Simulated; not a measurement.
System: SiO₂ (C2/c, No. 15). Method: r²SCAN+rVV10 (plane waves, PAW).

Settings: plane-wave cutoff 500 eV, 8×8×6 k mesh (along the axes of the cell as run), Fermi–Dirac smearing 0.05 eV, scalar-relativistic PAW data made under PBE.

Cell (relaxed at this level):

```yaml
crystal:
  lattice:
    - [3.55308, -6.18130, 0.00651]
    - [3.55308, 6.18130, 0.00651]
    - [-3.48190, 0.00000, 6.17963]
  atoms:
    - { symbol: Si, position: [0.87693, 0.69237, 0.04248] }
    - { symbol: Si, position: [0.12307, 0.30763, 0.95752] }
    - { symbol: Si, position: [0.30763, 0.12307, 0.45752] }
    - { symbol: Si, position: [0.69237, 0.87693, 0.54248] }
    - { symbol: Si, position: [0.82365, 0.54187, 0.57187] }
    - { symbol: Si, position: [0.17635, 0.45813, 0.42813] }
    - { symbol: Si, position: [0.45813, 0.17635, 0.92813] }
    - { symbol: Si, position: [0.54187, 0.82365, 0.07187] }
    - { symbol: O, position: [0.24149, 0.16516, 0.97449] }
    - { symbol: O, position: [0.75851, 0.83484, 0.02551] }
    - { symbol: O, position: [0.83484, 0.75851, 0.52551] }
    - { symbol: O, position: [0.16516, 0.24149, 0.47449] }
    - { symbol: O, position: [0.90989, 0.61503, 0.82723] }
    - { symbol: O, position: [0.09011, 0.38497, 0.17277] }
    - { symbol: O, position: [0.38497, 0.09011, 0.67277] }
    - { symbol: O, position: [0.61503, 0.90989, 0.32723] }
    - { symbol: O, position: [0.50000, 0.00000, 0.00000] }
    - { symbol: O, position: [0.00000, 0.50000, 0.50000] }
    - { symbol: O, position: [0.86346, 0.13654, 0.75000] }
    - { symbol: O, position: [0.13654, 0.86346, 0.25000] }
    - { symbol: O, position: [0.30061, 0.54822, 0.93516] }
    - { symbol: O, position: [0.69939, 0.45178, 0.06484] }
    - { symbol: O, position: [0.45178, 0.69939, 0.56484] }
    - { symbol: O, position: [0.54822, 0.30061, 0.43516] }
```

Task: Predict the band gap.

Result: 
band gap: 6.51 eV (on the SCF k mesh)

Note: the relaxation could not lower the start's symmetry, so the cell can be a saddle point above a distorted one.

Computed values are for the static lattice.
